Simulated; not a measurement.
Here is the system:

End structure of the (110) surface of tetragonal HfO2 (a metastable polymorph) in its 1x1 cell (cut with top plane 2 Hf, bottom plane 2 Hf), relaxed from an ideal cut (the real face may reconstruct), outermost plane spacing 1.27 Å in the ideal cut (one of several cuts of this face), with 2 Hf a cell over the bulk's ratio:

```xyz
32
Lattice="5.0973 0.0000 0.0000 0.0000 5.2641 0.0000 0.0000 0.0000 29.0000" Properties=species:S:1:pos:R:3 pbc="T T T"
Hf     2.5487     0.0000     8.2551
Hf     0.0000     2.6320     8.2551
O      3.8224     1.1856     9.4100
O      3.8236     3.8177     9.4100
O      1.2738     1.4464     9.4100
O      1.2749     4.0784     9.4100
Hf     0.0000     0.0000    10.6570
Hf     2.5487     2.6320    10.6570
O      1.2753     1.0153    11.9488
O      1.2734     3.6474    11.9488
O      3.8239     1.6167    11.9488
O      3.8221     4.2487    11.9488
Hf     2.5487     0.0000    13.2265
Hf     0.0000     2.6320    13.2265
O      3.8230     1.0187    14.5000
O      3.8230     3.6507    14.5000
O      1.2743     1.6134    14.5000
O      1.2743     4.2454    14.5000
Hf     0.0000     0.0000    15.7735
Hf     2.5487     2.6320    15.7735
O      1.2734     1.0153    17.0512
O      1.2753     3.6474    17.0512
O      3.8221     1.6167    17.0512
O      3.8239     4.2487    17.0512
Hf     2.5487     0.0000    18.3430
Hf     0.0000     2.6320    18.3430
O      3.8236     1.1856    19.5900
O      3.8224     3.8177    19.5900
O      1.2749     1.4464    19.5900
O      1.2738     4.0784    19.5900
Hf     0.0000     0.0000    20.7449
Hf     2.5487     2.6320    20.7449
```

Model: 32-atom slab, Hf12O20, 12.7 Å thick at the start, 5x5x1 mesh, Fermi-Dirac 0.025 eV, dipole correction, single point; on the structure that PBE left under its start's symmetry; no spin, no spin-orbit, no U.

Question: What electron affinity (the ionisation potential less the bulk band gap) does r2SCAN, at the PBE geometry run with an electronic-structure code give?

Answer: 4.12 eV

Question: Predict the ionisation potential (bulk valence edge below the top vacuum level) from r2SCAN, at the PBE geometry.

Answer: 9.33 eV
